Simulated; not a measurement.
# A computed series for WS2: response to strain

The reference is WS2 (space group P6_3/mmc, No. 194; a = 3.115 Å, c = 11.772 Å; layered, stacked along the Cartesian z axis). Axes: x lies along a and z along c of the hexagonal cell.

Strains are applied to the cell, with the in-plane lattice held at its reference size, and any free atomic positions relax.

Calculations: PBEsol-D3(BJ), spin-orbit coupling left out.

```csv
case,largest internal atomic displacement,band gap,hole mass,smallest direct gap
base,–,0.65 eV,"0.96 mₑ along c, 0.46 mₑ across (at Γ)",1.92 eV
uniaxial strain ε_zz = +0.60 %,under 0.01 Å,0.69 eV,"0.92 mₑ along z, 0.49 mₑ across (at Γ)",1.93 eV
uniaxial strain ε_zz = +1.20 %,0.017 Å,0.73 eV,"0.88 mₑ along z, 0.51 mₑ across (at Γ)",1.94 eV
uniaxial strain ε_zz = +1.80 %,0.025 Å,0.77 eV,"0.85 mₑ along z, 0.54 mₑ across (at Γ)",1.95 eV
uniaxial strain ε_zz = +2.40 %,0.034 Å,0.80 eV,"0.82 mₑ along z, 0.57 mₑ across (at Γ)",1.96 eV
uniaxial strain ε_zz = +3.00 %,0.043 Å,0.84 eV,"0.80 mₑ along z, 0.60 mₑ across (at Γ)",1.96 eV
```

With W present, leaving out spin-orbit coupling can change the band edges. Effective masses come from finite differences of ±0.01 Å⁻¹. Stability against distortions was not tested.
